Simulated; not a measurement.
Consider CdI2 in the CdI2 type structure (space group P-3m1, No. 164; a = 4.242 Å, c = 6.822 Å; layered, stacked along the Cartesian z axis). Axes: x lies along a and z along c of the hexagonal cell.

Computed with an electronic-structure code, PBE-D3(BJ), PAW, cutoff 420 eV, no SOC.

One thing is altered: the cell is stretched by 2.50 % along x with no lateral relaxation; the atoms relax in the strained cell.

### Question
Predict the stress tensor and what it implies for the stiffness.

### Answer
Stress of the strained cell less that of the base (GPa, compression positive):
```
  -0.94    0.00    0.00
   0.00   -0.38    0.01
   0.00    0.01   -0.19
```

Then −Δσ_ii/ε with ε = 0.0250 gives secant stiffness values (nonlinear terms included at this strain): C11 ≈ 38 GPa and C12 ≈ 15 GPa.

No phonon test of stability was made.
